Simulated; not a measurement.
This concerns the formation energy of ScSi (Cmcm) from the elements. Reaction: Sc (hcp) + Si (diamond) → ScSi (Cmcm). A negative value means that the right-hand side lies lower. The value is per atom of the solid.

ScSi (Cmcm), 4 atoms in the cell; this is a cell whose start was taken from, or built on, an entry of a structure database, and that this text hasn't matched to a measured one, k-point mesh 10×10×10 on the run's own vectors.
```yaml
crystal:
  lattice:
    - [0.00000, 0.00000, 3.66686]
    - [-3.99540, 0.00000, 0.00000]
    - [1.99770, -4.95634, 0.00000]
  atoms:
    - { symbol: Sc, position: [0.25000, 0.13911, 0.27823] }
    - { symbol: Sc, position: [0.75000, 0.86089, 0.72177] }
    - { symbol: Si, position: [0.25000, 0.41877, 0.83753] }
    - { symbol: Si, position: [0.75000, 0.58123, 0.16247] }
```

Sc (hcp, P6₃/mmc), 2 atoms in the cell, k-point mesh 24×24×12 on the run's own vectors. Conventional cell: a = b = 3.3178 Å, c = 5.1848 Å, α = β = 90.00°, γ = 120.00°.

Si (diamond, Fd-3m), 2 atoms in the cell, k-point mesh 10×10×10 on the run's own vectors. Conventional cell: a = b = c = 5.470 Å, α = β = γ = 90.00°.

Computed with an electronic-structure code (plane waves, PAW), its PAW set soft_1, cutoff 500 eV. The structures are at rest with PBE; other levels are single points on them. Neutral cells; Fermi-Dirac smearing of at most 0.10 eV in the solids, energies taken to zero width. The lattices are those relaxed with PBE, so at other levels the solids can be strained. A dispersion term (D3(BJ), or D4 for r2SCAN) was computed beside these levels and is taken off wherever the name lacks it. Space groups of crystals are read within 0.01 Å. Static lattices, no vibrational contributions.

### Question
Predict the value from r2SCAN.

### Answer
-0.89 eV/atom, for Sc (hcp) + Si (diamond) → ScSi (Cmcm).

The program is a code for electronic structure.
